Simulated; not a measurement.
Run on ScCoC2 (P4/nmm, 8 atoms in the cell): zone-centre phonon calculation.

Method: LDA (PW92), PAW files made with PBE (plane waves).

```
ScCoC2
1.0
    3.30270     0.00000     0.00000
    0.00000     3.30270     0.00000
    0.00000     0.00000     7.09530
Sc Co C
2 2 4
Direct
  0.50000   0.00000   0.65433
  0.00000   0.50000   0.34567
  0.50000   0.50000   0.00000
  0.00000   0.00000   0.00000
  0.00000   0.50000   0.85013
  0.50000   0.00000   0.14987
  0.50000   0.00000   0.34670
  0.00000   0.50000   0.65330
```

Reference input (self-consistent single point, DFT, PBEsol, plane waves, PAW files made with PBE): kpoints.mp_grid.grid = 9 9 4; hamiltonian.xc = pbesol; hamiltonian.pseudopotentials = {kind: paw} (an earlier, softer set of the program's PAW files); scf.occupations.method = gaussian; scf.occupations.width = 0.1 eV. This run's input differs from it in these lines:

Input:
```diff
@@ -17,3 +17,3 @@
 hamiltonian:
-  xc: pbesol
+  xc: lda
   pseudopotentials: { paw: { folder: ./paw }, kind: paw }
@@ -21,6 +21,4 @@
   occupations: { method: gaussian, width: 0.1 eV }
-output:
-  forces: true
-  eigenvalues: true
-  stress: true
+phonons:
+  method: dfpt
```

Output (repeated stretches shortened):

```
SCF iter   1: F=—  HF=-15281.605523 eV  |F-HF|=—  |Δ(HF+E_count)|=         —  Δρ=1.17e-1  dr2=1.90e1  ethr=3.10e-3  ⟨swp⟩=4.8  Hψ=10592  notcnv=0
all-band conjugate gradients solve this SCF's bands
preconditioner: auto → Kerker (q_TF=auto, 2.696 Å⁻¹)
SCF iter   2: F=—  HF=-15279.971806 eV  |F-HF|=—  |Δ(HF+E_count)|=    1.63e0  Δρ=4.80e-2  dr2=4.79e0  ethr=3.10e-3  ⟨swp⟩=2.0  Hψ=5802  notcnv=0  defer=201
   [... lines left out ...]
SCF iter  11: F=—  HF=-15279.222429 eV  |F-HF|=—  |Δ(HF+E_count)|=   9.64e-9  Δρ=2.45e-6  dr2=6.11e-9  ethr=1.33e-10  ⟨swp⟩=2.4  Hψ=4186  notcnv=0  defer=220
SCF iter  12: F=—  HF=-15279.222429 eV  |F-HF|=—  |Δ(HF+E_count)|=  8.84e-10  Δρ=4.64e-7  dr2=2.97e-10  ethr=8.49e-12  ⟨swp⟩=2.2  Hψ=4093  notcnv=0  defer=220
SCF iter  13: F=—  HF=-15279.222429 eV  |F-HF|=—  |Δ(HF+E_count)|=  3.46e-11  Δρ=3.06e-7  dr2=7.95e-11  ethr=1.00e-12  ⟨swp⟩=2.4  Hψ=4490  notcnv=0  defer=220
SCF iter  14: F=-15279.222429 eV  HF=-15279.222429 eV  |F-HF|=7.28e-12  |Δ(HF+E_count)|=  9.09e-12  Δρ=4.92e-8  dr2=1.28e-12  ethr=1.00e-12  ⟨swp⟩=11.7  Hψ=18859  notcnv=0
SCF 1 converged in 14 iterations: F = -15279.222429 eV  dr2 = 1.28e-12
DFPT response loops at Γ: preconditioner auto → Kerker (q_TF=auto, 2.696 Å⁻¹) (partly filled bands, converged f_vac=0.000) …
WARN: q = [0.0000, 0.0000, 0.0000]: the response loops show signs that the electronic state is unstable, or barely stable, against a charge, spin or orbital …
Free energy (F): -15279.222429 eV
Internal energy: -15279.217241 eV  (E = F + TS)
E sigma→0 (E₀):  -15279.219835 eV
Entropy (-TS):   -0.005187 eV (-0.648 meV/atom)
Fermi energy:    14.830981 eV
   [... lines left out ...]
  ASR residual per site (eV/Å²): 1.15e-5 1.15e-5 1.07e-5 1.07e-5 1.72e-5 1.72e-5 1.71e-6 1.71e-6
  Γ frequencies (cm⁻¹): 0.00 0.00 0.00 100.94 100.94 212.92 212.92 219.49 256.49 283.32 361.28 361.28 456.06 456.06 461.51 461.51 480.55 480.55 519.02 519.54 519.54 520.91 1170.80 1256.70
  non-analytic LO–TO correction: not included (Born effective charges unavailable; polar crystals: no LO–TO splitting at Γ)
```

The run converged in 14 iterations. 

Summary of the result:
* **Free energy E − TS (on the zero of these files)**: -15279.2224 eV
* **Fermi level (on the code's own zero)**: 14.83 eV
* **Zone-centre frequencies (cm⁻¹; negative means imaginary)**: 0, 0, 0, 101, 101, 213, 213, 219, 256, 283, 361, 361, 456, 456, 462, 462, 481, 481, 519, 520, 520, 521, 1171, 1257

The starting cell comes from a database of computed structures (which also holds hypothetical and non-ambient phases and stackings), without a prior relaxation at this level. Its lattice was rescaled by a random factor within 2.5 % of one. Spin polarisation is off.

Cost on one core of a shared machine: roughly 7 min.
